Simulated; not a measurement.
Start of a relaxation of (ZnSe)15/(ZnTe)3 zinc blende (111) superlattice on ZnTe:

```
CELL_PARAMETERS angstrom
      4.36992     0.00000     0.00000
     -2.18496     3.78446     0.00000
      0.00000     0.00000    57.74657
ATOMIC_POSITIONS crystal
  Zn 0.00000 0.00000 0.00000
  Se 0.00000 0.00000 0.04073
  Zn 0.33333 0.66667 0.05431
  Se 0.33333 0.66667 0.09504
  Zn 0.66667 0.33333 0.10862
  Se 0.66667 0.33333 0.14935
  Zn 0.00000 0.00000 0.16293
  Se 0.00000 0.00000 0.20366
  Zn 0.33333 0.66667 0.21724
  Se 0.33333 0.66667 0.25797
  Zn 0.66667 0.33333 0.27155
  Se 0.66667 0.33333 0.31228
  Zn 0.00000 0.00000 0.32585
  Se 0.00000 0.00000 0.36659
  Zn 0.33333 0.66667 0.38016
  Se 0.33333 0.66667 0.42090
  Zn 0.66667 0.33333 0.43447
  Se 0.66667 0.33333 0.47520
  Zn 0.00000 0.00000 0.48878
  Se 0.00000 0.00000 0.52951
  Zn 0.33333 0.66667 0.54309
  Se 0.33333 0.66667 0.58382
  Zn 0.66667 0.33333 0.59740
  Se 0.66667 0.33333 0.63813
  Zn 0.00000 0.00000 0.65171
  Se 0.00000 0.00000 0.69244
  Zn 0.33333 0.66667 0.70602
  Se 0.33333 0.66667 0.74675
  Zn 0.66667 0.33333 0.76033
  Se 0.66667 0.33333 0.80106
  Zn 0.00000 0.00000 0.81464
  Te 0.00000 0.00000 0.86098
  Zn 0.33333 0.66667 0.87642
  Te 0.33333 0.66667 0.92277
  Zn 0.66667 0.33333 0.93821
  Te 0.66667 0.33333 0.98455
```

Method: PBE (plane waves to 420 eV, PAW). No spin–orbit coupling. Its k-point mesh 6×6×1, Fermi–Dirac width 0.01 eV.

Held fixed: cell quantities a, b, angles; free forces relaxed under 0.02 eV/Å.

Problem. What does it relax into, and how much energy is released?

Solution. The energy falls by 0.615 eV, and the end has space group P3m1, which the start had and the run cannot lower.

```
CELL_PARAMETERS angstrom
      4.36992     0.00000     0.00000
     -2.18496     3.78446     0.00000
      0.00000     0.00000    58.26832
ATOMIC_POSITIONS crystal
  Zn 0.00000 0.00000 0.99832
  Se 0.00000 0.00000 0.04078
  Zn 0.33333 0.66667 0.05285
  Se 0.33333 0.66667 0.09530
  Zn 0.66667 0.33333 0.10730
  Se 0.66667 0.33333 0.14976
  Zn 0.00000 0.00000 0.16173
  Se 0.00000 0.00000 0.20419
  Zn 0.33333 0.66667 0.21616
  Se 0.33333 0.66667 0.25863
  Zn 0.66667 0.33333 0.27060
  Se 0.66667 0.33333 0.31306
  Zn 0.00000 0.00000 0.32503
  Se 0.00000 0.00000 0.36749
  Zn 0.33333 0.66667 0.37946
  Se 0.33333 0.66667 0.42193
  Zn 0.66667 0.33333 0.43389
  Se 0.66667 0.33333 0.47636
  Zn 0.00000 0.00000 0.48832
  Se 0.00000 0.00000 0.53079
  Zn 0.33333 0.66667 0.54275
  Se 0.33333 0.66667 0.58521
  Zn 0.66667 0.33333 0.59718
  Se 0.66667 0.33333 0.63964
  Zn 0.00000 0.00000 0.65160
  Se 0.00000 0.00000 0.69407
  Zn 0.33333 0.66667 0.70603
  Se 0.33333 0.66667 0.74851
  Zn 0.66667 0.33333 0.76043
  Se 0.66667 0.33333 0.80295
  Zn 0.00000 0.00000 0.81487
  Te 0.00000 0.00000 0.86065
  Zn 0.33333 0.66667 0.87603
  Te 0.33333 0.66667 0.92169
  Zn 0.66667 0.33333 0.93715
  Te 0.66667 0.33333 0.98278
```
